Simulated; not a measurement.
C: response to strain

The reference is C in the diamond structure (space group Fd-3m, No. 227).

```xyz
2
Lattice="0.0000 1.7769 1.7769 1.7769 0.0000 1.7769 1.7769 1.7769 0.0000" Properties=species:S:1:pos:R:3 pbc="T T T"
C      0.0000     0.0000     0.0000
C      0.8884     0.8884     0.8884
```

Cartesian axes are those of the cell as printed.

Strains are applied to the cell and any free atomic positions relax; under biaxial strain the out-of-plane vector relaxes too.

All numbers come from PBEsol, without spin-orbit coupling.

Candidates:
(a) biaxial strain +0.83 %, plane normal [111], relaxed out of plane
(b) biaxial strain −0.83 %, plane normal [111], relaxed out of plane
(c) biaxial strain −1.25 %, plane normal [111], relaxed out of plane
(d) biaxial strain −2.08 %, plane normal [111], relaxed out of plane
(e) biaxial strain +0.42 %, plane normal [111], relaxed out of plane

Notes on the quantities. in-plane stress: mean in-plane stress (compression positive).

Problem. Order them by in-plane stress, highest first.

Solution. (d) biaxial strain −2.08 %, plane normal [111], relaxed out of plane (+29.1 GPa), (c) biaxial strain −1.25 %, plane normal [111], relaxed out of plane (+16.9 GPa), (b) biaxial strain −0.83 %, plane normal [111], relaxed out of plane (+11.0 GPa), (e) biaxial strain +0.42 %, plane normal [111], relaxed out of plane (-5.2 GPa), (a) biaxial strain +0.83 %, plane normal [111], relaxed out of plane (-10.2 GPa)

No phonon test of stability was made.
